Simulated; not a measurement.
The starting structures come from a database of crystals and need not be the phases stable at ambient conditions.

 Where the default PAW files enter, the runs use the earlier of the program's two default sets.

Consider the following.

```
ZnS
1.0
    3.80867     0.00000     0.00000
   -1.90433     3.29840     0.00000
    0.00000     0.00000    43.58865
Zn S
14 14
Direct
  0.00000   0.00000   0.14290
  0.33333   0.66667   0.21420
  0.66667   0.33333   0.07150
  0.00000   0.00000   0.78570
  0.33333   0.66667   0.71430
  0.00000   0.00000   0.64280
  0.33333   0.66667   0.35720
  0.33333   0.66667   0.00010
  0.00000   0.00000   0.42850
  0.00000   0.00000   0.92860
  0.66667   0.33333   0.28570
  0.66667   0.33333   0.50000
  0.33333   0.66667   0.57140
  0.33333   0.66667   0.85720
  0.33333   0.66667   0.76780
  0.00000   0.00000   0.98220
  0.00000   0.00000   0.19640
  0.66667   0.33333   0.33940
  0.00000   0.00000   0.69640
  0.33333   0.66667   0.41070
  0.33333   0.66667   0.91070
  0.33333   0.66667   0.26780
  0.66667   0.33333   0.55350
  0.00000   0.00000   0.83930
  0.33333   0.66667   0.05360
  0.00000   0.00000   0.48210
  0.33333   0.66667   0.62490
  0.66667   0.33333   0.12500
```

Space group of this cell: P3m1. The cell is taken as given.

Level of theory: r2SCAN (plane waves, PAW).

The current runs along the normal of the first two printed vectors; no spin-orbit coupling. Scaled by the factor s: all lengths (ions clamped). Meshes 12×12×1 and 12×12 across the current in all rows.

```
s     mean pressure (GPa)  slowest mid-gap decay constant κ (1/Å)
----  -------------------  --------------------------------------
0.98                  5.5                                       ?
1.00                  0.1                                   0.174
1.02                 -4.0                                   0.163
```

Task: Take the slope of the slowest mid-gap decay constant κ against ln s from the two given rows, extrapolate to s = 0.98, and say what the run there gives.

Result: Slope = (0.163 − 0.174) / ln 1.02 = -0.555 1/Å. The line gives 0.174 + (-0.555) × ln 0.98 = 0.185 1/Å. The run gives 0.186 1/Å, which agrees with the line within the rounding of the printed values.
